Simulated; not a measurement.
The parent structure is SrO in the rock salt structure (space group Fm-3m, No. 225; a = 5.1949 Å). Axes: x, y, z lie along the cube axes.

Structures relaxed with plane-wave PAW DFT at the PBE level (unnamed code 420 eV), spin-orbit coupling left out.

Base:

Simulated powder pattern, Cu Kα, λ = 1.54184 Å (kinematic, ideal powder, no thermal factors, no anomalous dispersion; the 14 strongest lines at most, above 2 %, up to 2θ = 90°):

```
2θ (°)  I/Imax (%)    hkl
------  ----------  -----
29.79           90  (111)
34.53          100  (200)
49.64           68  (220)
58.97           42  (311)
61.87           22  (222)
72.83           10  (400)
80.61           18  (331)
83.16           28  (420)
```

After one change:

Simulated powder pattern, Cu Kα, λ = 1.54184 Å (kinematic, ideal powder, no thermal factors, no anomalous dispersion; the 14 strongest lines at most, above 2 %, up to 2θ = 90°):

| 2θ (°) | I/Imax (%) |
|---|---|
| 29.40 | 24 |
| 30.32 | 66 |
| 34.89 | 100 |
| 49.57 | 35 |
| 50.76 | 32 |
| 58.69 | 11 |
| 59.75 | 21 |
| 60.28 | 10 |
| 61.00 | 6.0 |
| 63.08 | 16 |
| 73.68 | 10 |
| 82.63 | 8.8 |
| 83.26 | 15 |
| 85.11 | 14 |

Q: Which of these changes matches the shifts?
A) biaxial strain −2.08 %, plane normal [111], relaxed out of plane
B) biaxial strain +2.08 %, plane normal [111], relaxed out of plane
C) biaxial strain −0.83 %, plane normal [111], relaxed out of plane
D) biaxial strain −0.42 %, plane normal [111], relaxed out of plane

A: A, biaxial strain −2.08 %, plane normal [111], relaxed out of plane. Its volume per atom is 17.02 Å³ against 17.52 Å³, and its space group is R-3m (No. 166).

Stability against distortions was not tested.
